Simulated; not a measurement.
**Li on the 1x1 (111) surface of fcc Pd, one in a 1x1 cell, started at the site 'hollow Pd-Pd-Pd over Pd at depth 4.5 Å'**

All values below come from PBE (plane waves to 420 eV, PAW).

Model: 5-atom slab, 6.8 Å thick at the start under the adsorbate (thin: gaps and levels are the slab's own), 12x12x1 mesh, Fermi-Dirac 0.1 eV, dipole correction, 2 atoms held, the rest relaxed; held to the start's symmetry, so lower structures may exist; no spin, no spin-orbit, no U, no dispersion correction. At the end it is bonded to 3 Pd. In PBE it is, or lies within 0.03 eV of, the lowest of the starts that converged.

The adsorption energy against an atom of bcc Li is -0.83 eV and the work function of the top face comes out as 3.40 eV. The change of the work function comes out as -1.83 eV and the change of the step from the bottom to the top vacuum level, against the clean slab is -1.80 eV. The energy released by relaxation is 0.10 eV. The height of the binding atom over the mean of the host atoms within 0.3 Å of the top one comes out as 1.931 Å and the distance from the binding atom to its nearest host atoms, Pd, comes out as 2.51 Å. The largest move of a host atom is 0.06 Å. The cost is very roughly 30 core-seconds.

A negative adsorption energy means that the adsorbate is more stable on the surface than in its reference.
